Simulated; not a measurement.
Start from LaAlO3 (space group R-3c, No. 167).

```xyz
10
Lattice="2.6835 1.5493 4.3693 -2.6835 1.5493 4.3693 0.0000 -3.0987 4.3693" Properties=species:S:1:pos:R:3 pbc="T T T"
La     0.0000     0.0000     3.2770
La     0.0000     0.0000     9.8310
Al     0.0000     0.0000     0.0000
Al     0.0000     0.0000     6.5540
O      0.1575     1.5493     7.6463
O     -1.4205    -0.6382     7.6463
O      1.2630    -0.9111     7.6463
O     -0.1575    -1.5493     5.4617
O      1.4205     0.6382     5.4617
O     -1.2630     0.9111     5.4617
```

Cartesian axes are those of the cell as printed.

Method: r2SCAN (PAW, no spin-orbit coupling), earlier PAW set.

Strains are applied to the cell and any free atomic positions relax; under stress the whole cell relaxes.

One change was made to it. Results:

The energy grows by 2.1 meV/atom; the gap character goes from indirect, F → Γ to direct at Γ.

**Question.** Name the change that was made.
A. isotropic strain +4.02 %
B. uniaxial stress, 5 GPa compression along z
C. strain tensor (xx, yy, zz, yz, xz, xy) = (−0.36, −1.54, +2.62, +1.49, −1.28, +1.04) %
D. isotropic strain −2.66 %
E. uniaxial strain ε_xx = +2.24 %

**Answer.** B, uniaxial stress, 5 GPa compression along z. For comparison, the energy relative to the base in the other runs: uniaxial strain ε_xx = +2.24 % gives +6.1 meV/atom; isotropic strain +4.02 % gives +87 meV/atom; strain tensor (xx, yy, zz, yz, xz, xy) = (−0.36, −1.54, +2.62, +1.49, −1.28, +1.04) % gives +15 meV/atom; isotropic strain −2.66 % gives +47 meV/atom.

Stability under load was not tested beyond the relaxation. k-point labels follow each cell's own Brillouin zone.
